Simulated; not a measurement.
Starting structure for SiH3 on the 1x1 (111) surface of fcc Ag, one in a 2x2 cell, started at the site 'bridge Ag-Ag (span 2.9 Å)'.

```yaml
crystal:
  lattice:
    - [5.86677, 0.00000, 0.00000]
    - [-2.93338, 5.08077, 0.00000]
    - [0.00000, 0.00000, 26.50000]
  atoms:
    - { symbol: Ag, position: [0.16667, 0.33333, 0.36572] }
    - { symbol: Ag, position: [0.16667, 0.83333, 0.36572] }
    - { symbol: Ag, position: [0.66667, 0.33333, 0.36572] }
    - { symbol: Ag, position: [0.66667, 0.83333, 0.36572] }
    - { symbol: Ag, position: [0.33333, 0.16667, 0.45551] }
    - { symbol: Ag, position: [0.33333, 0.66667, 0.45551] }
    - { symbol: Ag, position: [0.83333, 0.16667, 0.45551] }
    - { symbol: Ag, position: [0.83333, 0.66667, 0.45551] }
    - { symbol: Ag, position: [0.00000, 0.00000, 0.54449] }
    - { symbol: Ag, position: [0.00000, 0.50000, 0.54449] }
    - { symbol: Ag, position: [0.50000, 0.00000, 0.54449] }
    - { symbol: Ag, position: [0.50000, 0.50000, 0.54449] }
    - { symbol: Ag, position: [0.16667, 0.33333, 0.63428] }
    - { symbol: Ag, position: [0.16667, 0.83333, 0.63428] }
    - { symbol: Ag, position: [0.66667, 0.33333, 0.63428] }
    - { symbol: Ag, position: [0.66667, 0.83333, 0.63428] }
    - { symbol: Si, position: [0.16667, 0.08333, 0.71579] }
    - { symbol: H, position: [0.40530, 0.08333, 0.73465] }
    - { symbol: H, position: [0.16667, 0.32197, 0.73465] }
    - { symbol: H, position: [0.92803, 0.84470, 0.73465] }
```

These are PBE (plane waves to 420 eV, PAW) values and carry that method's errors.

Set-up: 20 atoms, 7.1 Å thick at the start under the adsorbate (thin: gaps and levels are the slab's own); mesh 6x6x1; 0.1 eV smearing; dipole correction on; 8 atoms held, the rest relaxed; no symmetry held; spin-polarised, no spin-orbit, no U, no dispersion correction. Held atoms (counted from 1): 1, 2, 3, 4, 5, 6, 7, 8.

Question: Which atoms move most when this structure relaxes, how far, and what energy is gained?

Answer: the energy falls by 0.11 eV. The run ends with a moment of 0.0 μB a cell. At the end it is bonded to 2 Ag. In PBE this state lies 0.06 eV over the lowest of the starts that converged ('hollow Ag-Ag-Ag over Ag at depth 2.4 Å'). Moves over a fifth of the largest (Å, atoms counted from 1):

```csv
atom,Δx,Δy,Δz
H18,-0.03,0.07,0.38
H20,0.00,0.04,0.38
Si17,0.11,-0.17,0.11
H19,0.03,-0.09,-0.21
```

Path of the relaxation:

```
step  E − E_final (eV)  largest force component (eV/Å)
----  ----------------  ------------------------------
1                0.107                           0.431
2                0.029                           0.160
3                0.020                           0.085
4                0.015                           0.123
5                0.004                           0.113
6                0.002                           0.073
7                0.000                           0.043
8                0.000                           0.025
```
